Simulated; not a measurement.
Structure of amorphous Hf$_{16}$O$_{32}$ (periodic cell):

```
CELL_PARAMETERS angstrom
      8.24318     0.10319    -0.01511
      0.10319     8.57513    -0.04761
     -0.01511    -0.04761     8.60296
ATOMIC_POSITIONS crystal
  Hf 0.32380 0.04114 0.26250
  Hf 0.75984 0.94310 0.27685
  Hf 0.76678 0.52508 0.46307
  Hf 0.46162 0.15217 0.59459
  Hf 0.45590 0.76736 0.48217
  Hf 0.23744 0.45580 0.46081
  Hf 0.00258 0.04096 0.95538
  Hf 0.29234 0.36469 0.90216
  Hf 0.97917 0.35332 0.17579
  Hf 0.05595 0.84371 0.58441
  Hf 0.13242 0.69978 0.09102
  Hf 0.89588 0.20863 0.62374
  Hf 0.52881 0.57369 0.14360
  Hf 0.45327 0.90511 0.91312
  Hf 0.79333 0.61532 0.83231
  Hf 0.63665 0.23169 0.00665
  O  0.88379 0.00397 0.47053
  O  0.66147 0.72740 0.30912
  O  0.53884 0.02455 0.11191
  O  0.78975 0.13122 0.83589
  O  0.98894 0.34230 0.42579
  O  0.54600 0.99420 0.41096
  O  0.12551 0.13625 0.17504
  O  0.94393 0.67968 0.45597
  O  0.31503 0.59370 0.95681
  O  0.82544 0.14862 0.13934
  O  0.22121 0.90620 0.97025
  O  0.07601 0.28065 0.94390
  O  0.95655 0.55216 0.01493
  O  0.66223 0.26484 0.55501
  O  0.15786 0.50948 0.23678
  O  0.74235 0.43881 0.22958
  O  0.88194 0.44739 0.68361
  O  0.45014 0.16005 0.85303
  O  0.46448 0.91821 0.68464
  O  0.33708 0.23321 0.40381
  O  0.64441 0.45157 0.93249
  O  0.35066 0.77306 0.22007
  O  0.30827 0.35219 0.66931
  O  0.46174 0.53038 0.38754
  O  0.61866 0.74221 0.97573
  O  0.94682 0.86520 0.12920
  O  0.43066 0.34236 0.10420
  O  0.24272 0.93694 0.45566
  O  0.64216 0.65672 0.62618
  O  0.24768 0.66712 0.57852
  O  0.95148 0.79791 0.79989
  O  0.07457 0.06428 0.71473
```

Methods: PBE, scalar-relativistic without spin-orbit coupling; r2SCAN, scalar-relativistic without spin-orbit coupling; HSE06, scalar-relativistic without spin-orbit coupling. Neutral PBE cell, which sets geometry, pressure and energy: sampling: a 2×2×2 Γ-centred mesh; Fermi-Dirac width 0.02 eV; no spin polarisation. Exact exchange is cut at the faces of this 8 Å cell, which leaves hybrid gaps a finite-size error.

Preparation: random packing, a CHGNet melt and quench, and a DFT relaxation. O atoms were pushed apart under 1.9 Å during the dynamics, to hinder bonds among them. The hot cell started wider than the set density and was brought back towards it in steps. It is the lowest in DFT energy of 8 quenches. It is a model cell: composition and starting density were chosen by hand, and all elements were melted together. No dispersion term was used. Its density started from a set value of 9.20 and ended at 9.20 g/cm³. Cooling (nominally 240 K/ps over its main leg) ran many orders faster than in experiment, which tends to leave more defects and strain. A cell of this size samples the disorder only roughly. The volume was held where the preparation left it and the shape relaxed.

Task: Give the pressure, the energy against reference phases and the spacing of the highest filled and lowest empty levels.

Result: 
| Property | Result |
|---|---|
| Pressure on a 2×2×2 Γ-centred mesh | -21.9 kbar |
| Largest force and stress component on that mesh (the relaxation ran on one k-point at (1/4, 1/4, 1/4)) | 0.04 eV/Å and 2.2 GPa |
| Energy relative to HfO2 (P2_1/c) (lowest mix at this level among the phases computed, not always the ambient ones) | 0.159 eV/atom |
| Gap on a 2×2×2 Γ-centred mesh (PBE) | 3.99 eV |
| Gap at the zone centre (PBE) | 4.11 eV |
| Gap at the zone centre (r2SCAN) | 4.59 eV |
| Gap at the zone centre (HSE06) | 5.69 eV |
| Distance between the nearest levels spread over more than a fifth of the atoms or a third of the atoms of their main element (six at least) (PBE, zone centre) | 4.11 eV |

Task: At PBE and the zone centre, how localised are the states just below and above the Fermi level (participation number: the atoms over which a state spreads)?

Result: The highest filled state is spread over 9.9 atoms' worth, largest on O24, with weights by element (charge in smoothed Voronoi cells) O 0.96, Hf 0.04. The lowest empty state is spread over 23.1 atoms' worth, largest on Hf14, with weights by element (charge in smoothed Voronoi cells) Hf 0.58, O 0.42.

Bonds are counted up to Hf-Hf 3.34 Å, Hf-O 2.66 Å, O-O 1.58 Å. Two cations that share two anions don't count as bonded, nor two that share one unless they lie closer than Hf-Hf 3.25 Å.
